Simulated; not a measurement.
Input and output of a dielectric-response calculation for a single layer of MoS2 with vacuum (P-6m2, 3 atoms in the cell).

Level of theory: LDA (PW92), default PAW files made with PBE (plane waves).

```
CELL_PARAMETERS angstrom
      3.16821     0.00000     0.00000
     -1.58411     2.74375     0.00000
      0.00000     0.00000    17.24793
ATOMIC_POSITIONS crystal
  Mo 0.00000 0.00000 0.00000
  S  0.33333 0.66667 0.08949
  S  0.33333 0.66667 0.91051
```

Reference input (self-consistent single point, DFT, LDA (PW92), plane waves, default PAW files made with PBE): basis.ecutwfc = 420 eV; kpoints.mp_grid.grid = 9 9 2; hamiltonian.xc = lda; hamiltonian.pseudopotentials = {kind: paw} (the program's default PAW files); scf.occupations.method = fermi_dirac; scf.occupations.width = 0.02 eV. This run's input differs from it in these lines:

Input:
```diff
@@ -11,3 +11,3 @@
 basis:
-  ecutwfc: 420.0
+  ecutwfc: 545.0
 kpoints:
@@ -21,8 +21,4 @@
   occupations:
-    method: fermi_dirac
-    width: 0.02
-output:
-  forces: true
-  eigenvalues: true
-  stress: true
+    method: fixed
+dielectric: {}
```

Log, with long lists cut:

```
SCF iter   1: F=—  HF=-6584.756489 eV  |F-HF|=—  |Δ(HF+E_count)|=         —  Δρ=4.96e-3  dr2=3.91e-2  ethr=1.77e-3  ⟨swp⟩=6.5  Hψ=4621  notcnv=0  defer=92
all-band conjugate gradients solve this SCF's bands
preconditioner: auto → none
SCF iter   2: F=—  HF=-6584.777368 eV  |F-HF|=—  |Δ(HF+E_count)|=   2.09e-2  Δρ=6.10e-3  dr2=1.63e-1  ethr=1.50e-4  ⟨swp⟩=4.1  Hψ=2370  notcnv=0  defer=100
SCF iter   3: F=—  HF=-6584.755214 eV  |F-HF|=—  |Δ(HF+E_count)|=   2.22e-2  Δρ=2.00e-3  dr2=5.24e-3  ethr=1.50e-4  ⟨swp⟩=3.0  Hψ=1398  notcnv=0  defer=100
   [... lines left out ...]
SCF iter   6: F=—  HF=-6584.755592 eV  |F-HF|=—  |Δ(HF+E_count)|=   6.14e-5  Δρ=9.97e-6  dr2=1.49e-7  ethr=3.54e-9  ⟨swp⟩=2.2  Hψ=1460  notcnv=0  defer=63
SCF iter   7: F=—  HF=-6584.755592 eV  |F-HF|=—  |Δ(HF+E_count)|=   4.88e-9  Δρ=2.17e-6  dr2=1.29e-8  ethr=5.75e-10  ⟨swp⟩=2.8  Hψ=1664  notcnv=0  defer=63
SCF iter   8: F=—  HF=-6584.755592 eV  |F-HF|=—  |Δ(HF+E_count)|=   1.01e-9  Δρ=4.18e-7  dr2=1.66e-10  ethr=4.95e-11  ⟨swp⟩=2.2  Hψ=1291  notcnv=0  defer=63
SCF iter   9: F=-6584.755592 eV  HF=-6584.755592 eV  |F-HF|=1.09e-11  |Δ(HF+E_count)|=  2.64e-11  Δρ=1.26e-7  dr2=1.54e-11  ethr=1.00e-12  ⟨swp⟩=6.7  Hψ=3897  notcnv=0
SCF 1 converged in 9 iterations: F = -6584.755592 eV  dr2 = 1.54e-11
DFPT response loops at Γ: preconditioner auto → none (the input reference at scf.mixing.eps_inf says where Resta's filter doesn't serve); β = 0.50 …
── the response to a field inside a basis, on 10×10×2 k-points: an SCF that follows is theirs, and a resumed run solves both again ──
Crystal: 3 atoms, lattice volume = 149.932 Å³
Bands: 14, of which v1, the nominal top of the filled ones, is band 13 counted from 1 (12 counted from 0)
k-points: 30 of 200 (irreducible under 4 space group operations, time reversal used)
Initial density: handed on by an earlier stage of this run
Initial wavefunctions: pseudopotential atomic-orbital guess (no wavefunctions were taken with the density)
Eigensolver: Dense (30 Hₖ)
   [... lines left out ...]
Free energy (F): -6584.755592 eV
Fermi energy:    -0.373670 eV
   [... lines left out ...]
        -0.00000    0.00000    0.06075
    site 2:
         0.55555   -0.00000    0.00000
        -0.00000    0.55555    0.00000
         0.00000    0.00000    0.06075
  Z* charge neutrality: 6.688e-4 e pre-enforcement
  solved inside a basis spanned on kpoints, on 10×10×2 k-points, its susceptibility summed on 20×20×4: ε∞ is read to err by 1.6e-2, Z* by 1.5e-2 e (field_mesh …
```

The first SCF converged in 9 iterations; with the second one, on the response's k-points, the run took 13.

Summary of the result:
| Quantity | Result |
|---|---|
| Free energy E − TS (on the zero of these files) | -6584.7556 eV |
| Top of the valence band (on the code's own zero) | -0.37 eV |
| Gap on the k-point mesh | 1.62 eV |
| ε∞ of the whole cell, vacuum included, so it changes with the cell's height and isn't that of bulk MoS2 (xx, yy, zz) | 6.01, 6.01, 1.42 |
| Born charges at this mesh (mean of the diagonal, e) | Mo -0.78, S 0.39, S 0.39 |

The starting cell comes from a database of computed structures (which also holds hypothetical and non-ambient phases and stackings), without a prior relaxation at this level. Its lattice was rescaled by up to half a per cent.

Cost on one core of a shared machine: roughly 2 min.
